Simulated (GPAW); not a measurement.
How far to go with shifted k-point meshes: GaP (R3m, 2 atoms in the cell)

```xyz
2
Lattice="0.0000 2.7332 2.7332 2.7332 0.0000 2.7332 2.7332 2.7332 0.0000" Properties=species:S:1:pos:R:3 pbc="T T T"
Ga     0.0289     0.0289     0.0289
P      1.3666     1.3666     1.3666
```

Method of the run: PBE, GPAW PAW datasets PBE (gpaw-data 1.0.1) (plane waves; GPAW 25.7.0).

Base settings: mode = pw; ecut = 600 eV; xc = PBE; kpts = 7 7 7; mesh shift (steps) = 0 0 0; occupations.name = fermi-dirac; occupations.width = 0.02 eV; nbands = -4; convergence.density = 1e-05 e/electron; convergence.energy = 1e-05 eV/electron.

In this ladder: kpts_shift = 0.5 0.5 0.5.

Only quantities that move along the ladder and can be compared are tabulated.

The count of work is k-points × plane waves × bands × iterations; it is no time. Core times come from one kind of shared machine, to one figure; runs under 30 s give none.

The starting cell has typed, rounded lattice constants, without a prior relaxation at this level. Its lattice was rescaled by up to half a per cent. One atom was moved a little off its site on purpose. In the base run, with a pressure of about 4 GPa the cell is away from its equilibrium volume at this level.

| kpts | free energy less the last step's (meV/atom) | pressure (GPa) | largest difference of a force vector from the last step's (eV/Å) | count of work / last | core time / last (rough) |
|---|---|---|---|---|---|
| 2 2 2 | 54.82 | 4.17 | 0.613 | 0.0019 | – |
| 3 3 3 | 4.16 | 3.82 | 0.131 | 0.0043 | – |
| 4 4 4 | 0.33 | 3.80 | 0.032 | 0.0082 | – |
| 5 5 5 | 0.04 | 3.80 | 0.007 | 0.015 | – |
| 6 6 6 | 0.03 | 3.81 | 0.000 | 0.024 | – |
| 7 7 7 | 0.03 | 3.81 | 0.002 | 0.035 | – |
| 8 8 8 | 0.02 | 3.81 | 0.001 | 0.052 | 0.09 |
| 9 9 9 | 0.01 | 3.81 | 0.001 | 0.070 | 0.08 |
| 10 10 10 | 0.01 | 3.81 | 0.000 | 0.095 | 0.1 |
| 11 11 11 | 0.00 | 3.81 | 0.001 | 0.13 | 0.2 |
| 12 12 12 | 0.00 | 3.81 | 0.000 | 0.16 | 0.3 |
| 13 13 13 | 0.00 | 3.81 | 0.000 | 0.20 | 0.3 |
| 15 15 15 | 0.00 | 3.81 | 0.000 | 0.30 | 0.5 |
| 18 18 18 | 0.00 | 3.81 | 0.000 | 0.47 | 0.5 |
| 23 23 23 | 0.00 | 3.81 | 0.000 | 1.0 | 1 |

Coarsest kpts that holds the forces within 0.01 eV/Å of the last step, with all finer ones: 5 5 5, at 0.015 of the last step's count of work; the step before is off by 0.032 eV/Å.

Coarsest kpts that holds the pressure within 0.1 GPa of the last step, with all finer ones: 3 3 3, at 0.0043 of the last step's count of work; the step before is off by 0.36 GPa.

Coarsest kpts that holds the free energy within 2 meV/atom of the last step, with all finer ones: 4 4 4, at 0.0082 of the last step's count of work; the step before is off by 4.2 meV/atom.
